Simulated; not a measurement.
MgSe: response to strain

The reference is MgSe in the rock salt structure (space group Fm-3m, No. 225; a = 5.508 Å). Axes: x, y, z lie along the cube axes.

Strains are applied to the cell and any free atomic positions relax; under biaxial strain the out-of-plane vector relaxes too; under stress the whole cell relaxes.

Computed with an electronic-structure code, PBE, PAW, cutoff 420 eV, no SOC, earlier PAW set.

Notes on the quantities. pressure: mean of the normal stresses, compression positive; energy relative to the base: free energy F.

```tsv
case	pressure	space group	gap character	energy relative to the base
base	0.00 GPa	Fm-3m (No. 225)	indirect, Γ → X	0 meV/atom
biaxial strain +0.69 %, plane normal [110], relaxed out of plane	-0.59 GPa	Immm (No. 71)	indirect, Γ → T	+0.8 meV/atom
isotropic strain +2.22 %	-3.49 GPa	Fm-3m (No. 225)	indirect, Γ → X	+16 meV/atom
uniaxial strain ε_yy = +5.98 %	-2.78 GPa	I4/mmm (No. 139)	indirect, Γ → X	+21 meV/atom
uniaxial stress, 5 GPa compression along z	–	I4/mmm (No. 139)	indirect, Γ → M	+12 meV/atom
```

A biaxial case was relaxed in a doubled cell and then solved in the primitive one. Stability under load was not tested beyond the relaxation. Labels are those of the standard path for the cell's own space group.
